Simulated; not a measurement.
Start of a relaxation of (GaAs)7/(CdS)7 zinc blende (110) superlattice on GaAs (CdS held in this type, which need not be the stable form) (the substrate's cell is 0.1 % off cubic on its mesh, so the two in-plane strains differ):

```
CELL_PARAMETERS angstrom
      4.06417     0.00000     0.00000
      0.00000     5.74176     0.00000
      0.00000     0.00000    29.24823
ATOMIC_POSITIONS crystal
  Ga 0.00000 0.00000 0.00000
  As 0.50000 0.25000 0.00000
  Ga 0.50000 0.50000 0.06948
  As 0.00000 0.75000 0.06948
  Ga 0.00000 0.00000 0.13895
  As 0.50000 0.25000 0.13895
  Ga 0.50000 0.50000 0.20843
  As 0.00000 0.75000 0.20843
  Ga 0.00000 0.00000 0.27791
  As 0.50000 0.25000 0.27791
  Ga 0.50000 0.50000 0.34739
  As 0.00000 0.75000 0.34739
  Ga 0.00000 0.00000 0.41686
  As 0.50000 0.25000 0.41686
  Cd 0.50000 0.50000 0.48829
  S  0.00000 0.75000 0.48829
  Cd 0.00000 0.00000 0.56167
  S  0.50000 0.25000 0.56167
  Cd 0.50000 0.50000 0.63505
  S  0.00000 0.75000 0.63505
  Cd 0.00000 0.00000 0.70843
  S  0.50000 0.25000 0.70843
  Cd 0.50000 0.50000 0.78181
  S  0.00000 0.75000 0.78181
  Cd 0.00000 0.00000 0.85519
  S  0.50000 0.25000 0.85519
  Cd 0.50000 0.50000 0.92857
  S  0.00000 0.75000 0.92857
```

Calculation: PBE (plane waves to 420 eV, PAW). Scalar-relativistic, without spin–orbit coupling. Its k-point mesh 8×6×1, Fermi–Dirac width 0.01 eV.

Held fixed: cell quantities a, b, angles; free forces relaxed under 0.02 eV/Å.

**Question.** What does it relax into, and how much energy is released?

**Answer.** The energy falls by 0.437 eV, and the end has space group Pmm2, which the start had and the run cannot lower.

```
CELL_PARAMETERS angstrom
      4.06417     0.00000     0.00000
      0.00000     5.74176     0.00000
      0.00000     0.00000    29.30732
ATOMIC_POSITIONS crystal
  Ga 0.00000 0.98303 0.00173
  As 0.50000 0.22491 0.00117
  Ga 0.50000 0.46823 0.07036
  As 0.00000 0.71804 0.06914
  Ga 0.00000 0.96965 0.13875
  As 0.50000 0.21953 0.13947
  Ga 0.50000 0.46981 0.20843
  As 0.00000 0.71979 0.20843
  Ga 0.00000 0.96965 0.27811
  As 0.50000 0.21953 0.27739
  Ga 0.50000 0.46823 0.34650
  As 0.00000 0.71804 0.34772
  Ga 0.00000 0.98303 0.41513
  As 0.50000 0.22491 0.41569
  Cd 0.50000 0.50639 0.48562
  S  0.00000 0.78164 0.48605
  Cd 0.00000 0.02548 0.56025
  S  0.50000 0.28839 0.56179
  Cd 0.50000 0.52514 0.63515
  S  0.00000 0.78925 0.63429
  Cd 0.00000 0.02342 0.70843
  S  0.50000 0.28761 0.70843
  Cd 0.50000 0.52514 0.78171
  S  0.00000 0.78925 0.78258
  Cd 0.00000 0.02548 0.85661
  S  0.50000 0.28839 0.85507
  Cd 0.50000 0.50639 0.93125
  S  0.00000 0.78164 0.93081
```
